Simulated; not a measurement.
Energy of brookite TiO2 (space group No. 61) less that of rutile TiO2, by level of theory

No measured value is used here.

```tsv
level (code)	value (meV/atom)
LDA	-11
PBE	-18
PBEsol	-14
PBE-D4	-11
r²SCAN	-10
r²SCAN-D4	-7
HSE06	-12
```

Published values of wave-function and many-body methods: 0 meV/atom (published DMC value, static; Luo et al. (2016), arXiv:1607.07361).

LDA, PBE, PBEsol, PBE-D4, r²SCAN, r²SCAN-D4: the relaxation could not lower the start's symmetry, so the cell can be a saddle point above a distorted one. Values are at the level's own relaxed cells, but for HSE06 only rutile is: brookite is at the r²SCAN cell, which tilts that difference slightly towards rutile. The program's density-functional and Hartree–Fock values are scalar-relativistic unless marked +SOC, with PAW data made under PBE.

The program is a quantum-chemistry and plane-wave code.
